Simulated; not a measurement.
## PbF2: energy against volume

PbF2 (fluorite, Fm-3m, 17.103 Å³/atom at rest, cube axes along x, y and z) under an equal strain ε along all three axes. PBEsol in a plane-wave DFT program (PAW, default set), 420 eV, 10×10×10 Γ-centred mesh, Fermi-Dirac smearing 0.05 eV; ions are relaxed within the symmetry of each cell.

Here V stands for volume and E for E less E0.

| volume (Å³/atom) | E less E0 (meV/atom) | pressure (GPa) |
|---|---|---|
| 16.098 | 15.81 | 5.35 |
| 16.345 | 8.72 | 3.85 |
| 16.595 | 3.81 | 2.47 |
| 16.848 | 0.95 | 1.18 |
| 17.103 | 0.00 | -0.01 |
| 17.361 | 0.91 | -1.11 |
| 17.622 | 3.55 | -2.13 |
| 17.885 | 7.83 | -3.07 |
| 18.150 | 13.65 | -3.94 |
| 18.689 | ? | ? |

Fit E of the 9 rows that show it with the third-order Birch-Murnaghan form, a cubic in V^(-2/3). With u = V^(-2/3) - 0.151, the rows have u = 0.005850, 0.004266, 0.002703, 0.001160, -0.000356, -0.001852, -0.003329, -0.004780, -0.006207. Least squares gives E = 0.056 + 287.1·u + 405240·u² + 1001011·u³. Residuals (row less fit): 0.006, -0.013, -0.003, 0.014, -0.005, 0.002, -0.004, -0.003, 0.003; standard error 0.010 (degrees of freedom: 5). Its minimum lies at u = -0.000355, so V0 = (0.150645)^(-3/2) = 17.10. There d²E/du² = 808300 and d³E/du³ = 6006000, so B0 = (4/9) × 17.10^(-7/3) × 808300 × 0.160218 = 76.4 GPa (the last factor turns the table's units into GPa).

Problem. Estimate the missing E (V = 18.689); what did the run itself give?

Solution. u = -0.009004, so E = 0.056 + 287.1 × (-0.009004) + 405240 × (-0.009004)² + 1001011 × (-0.009004)³ = 29.594 meV/atom. The calculation gives 29.55 meV/atom, 0.044 meV/atom below the prediction (0.1 % of the range of E in the table). The row lies outside the fitted rows, so this is an extrapolation. From the scatter of the fitted rows alone, a prediction at this place has a standard error of 0.040 meV/atom, so the miss is 1.1 times that.

Other structures, which can take over under pressure, weren't tried. PbF2 is here the β form. Rows are the converged runs of the series near zero and its far end; series whose fitted rows scatter by over a few per cent of the range, as at a crossing or softening among them, aren't shown in this form.
